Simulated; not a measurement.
A structure of hcp Mg (0 0 1) on litharge SnO (0 0 1) (film strained to the substrate, started from cuts of the bulks and a machine-learned relaxation; slabs O18Sn12 and Mg20, which can lie off the formulas) off equilibrium:

```xyz
50
Lattice="8.6492 0.0000 -0.0006 -1.7298 5.1895 -0.0220 0.7176 -1.5350 21.2396" Properties=species:S:1:pos:R:3 pbc="T T T"
O      2.5922     0.7406    -1.2566
O      3.8659     4.1909    -1.6939
O      8.1041     2.2967     0.7430
O      2.2012     3.1084     0.2351
O      5.2883     1.5221    -0.3638
O      8.3445    -0.2310    -0.1294
O      2.6645     0.8848     5.9093
O      4.3897     4.3361     5.8949
O      7.8415     2.5985     5.9479
O      1.7933     3.4836     5.8801
O      5.2527     1.7448     5.9246
O      8.7130     0.0079     5.9517
Sn     0.9332     1.7153     4.7800
Sn     4.3987     0.0198     4.7346
Sn     6.1086     3.4515     4.7618
Sn     2.8088     3.1354     2.2775
Sn     7.7854     0.4926     2.0206
Sn    -0.1014     3.8924     2.5066
O      2.5119     0.3092    12.2137
O      3.7316     4.1064    11.7020
O      7.7946     2.0642    11.7139
O      1.5942     2.8374    13.0621
O      5.1550     1.5731    11.2372
O      8.3917    -0.6534    12.0399
Sn     1.4900     2.6108     9.2596
Sn     4.9231    -0.1829     9.7557
Sn     6.4622     3.0886    10.3578
Sn     3.5256     2.6131     7.0680
Sn     6.9824     0.8772     7.1027
Sn     0.0715     4.3435     7.0927
Mg     4.0617    -0.5231    12.9179
Mg     3.3404     2.1611    11.8429
Mg     8.4248     3.7320    12.5301
Mg     0.7647     1.1224    12.2424
Mg     6.7057     0.4205    12.0928
Mg     1.5119    -0.4035    15.2962
Mg     2.0671     2.6137    15.0213
Mg     5.2940     3.7227    14.9805
Mg     7.6792     1.6111    15.0762
Mg     4.5826     0.5929    15.3613
Mg     3.2109    -0.8054    18.0008
Mg     4.0407     2.5383    17.6412
Mg     7.1301     3.3953    17.5232
Mg     0.8751     1.3355    17.7304
Mg     6.5148     0.3625    17.6327
Mg     1.7400    -0.1337    21.0613
Mg     3.1125     3.4042    20.6922
Mg     5.7799     4.1054    20.1135
Mg     7.1258     1.5204    21.4846
Mg     4.3574     0.8717    20.2903
```

These are PBE (plane waves to 420 eV, PAW) values and carry that method's errors. Scalar-relativistic, without spin–orbit coupling; the runs are not spin-polarised. Its k-point mesh 3×5×1, Fermi–Dirac width 0.05 eV.

Q: What forces act on the atoms (eV/Å, in the order given), and what is the pressure?

A: 
| atom | Fx | Fy | Fz |
|---|---|---|---|
| O1 | 0.125 | 0.206 | -0.109 |
| O2 | -0.076 | -0.064 | -0.198 |
| O3 | 0.192 | 0.089 | 0.578 |
| O4 | 0.021 | -0.210 | -0.107 |
| O5 | 0.154 | 0.216 | 0.077 |
| O6 | -0.287 | 0.081 | 0.030 |
| O7 | 0.349 | 0.095 | 0.195 |
| O8 | -0.272 | -0.201 | 0.466 |
| O9 | 0.069 | 0.144 | -0.052 |
| O10 | 0.188 | 0.030 | -0.113 |
| O11 | -0.288 | -0.007 | 0.306 |
| O12 | -0.054 | -0.170 | -0.085 |
| Sn13 | -0.267 | 0.005 | -0.079 |
| Sn14 | -0.079 | 0.109 | 0.236 |
| Sn15 | 0.202 | 0.029 | -0.140 |
| Sn16 | 0.244 | -0.057 | 0.011 |
| Sn17 | -0.215 | -0.207 | 0.315 |
| Sn18 | 0.102 | 0.320 | -0.414 |
| O19 | -0.167 | 0.027 | -0.193 |
| O20 | 0.363 | 0.223 | -0.392 |
| O21 | 0.155 | 0.025 | -0.220 |
| O22 | -0.063 | -0.336 | -0.156 |
| O23 | -0.097 | -0.225 | 0.064 |
| O24 | 0.203 | 0.184 | -0.232 |
| Sn25 | -0.281 | -0.631 | -0.113 |
| Sn26 | 0.079 | 0.070 | 0.007 |
| Sn27 | -0.323 | 0.045 | 0.308 |
| Sn28 | -0.195 | -0.141 | -0.699 |
| Sn29 | 0.366 | 0.145 | 0.299 |
| Sn30 | -0.154 | 0.043 | 0.052 |
| Mg31 | -0.016 | -0.327 | -0.143 |
| Mg32 | -0.027 | 0.087 | -0.028 |
| Mg33 | 0.067 | -0.180 | -0.034 |
| Mg34 | -0.002 | 0.112 | -0.196 |
| Mg35 | 0.014 | 0.114 | 0.070 |
| Mg36 | 0.022 | 0.113 | 0.448 |
| Mg37 | -0.056 | 0.010 | -0.014 |
| Mg38 | 0.068 | 0.024 | -0.081 |
| Mg39 | -0.088 | 0.099 | 0.221 |
| Mg40 | 0.220 | 0.257 | 0.776 |
| Mg41 | -0.144 | -0.030 | -0.076 |
| Mg42 | 0.038 | -0.057 | 0.003 |
| Mg43 | 0.101 | 0.013 | -0.086 |
| Mg44 | -0.168 | -0.063 | -0.056 |
| Mg45 | 0.163 | 0.103 | -0.130 |
| Mg46 | 0.118 | -0.081 | -0.138 |
| Mg47 | -0.243 | -0.172 | 0.159 |
| Mg48 | 0.012 | -0.078 | -0.090 |
| Mg49 | -0.068 | 0.071 | -0.306 |
| Mg50 | -0.006 | 0.149 | 0.063 |

Pressure: 1.31 GPa.
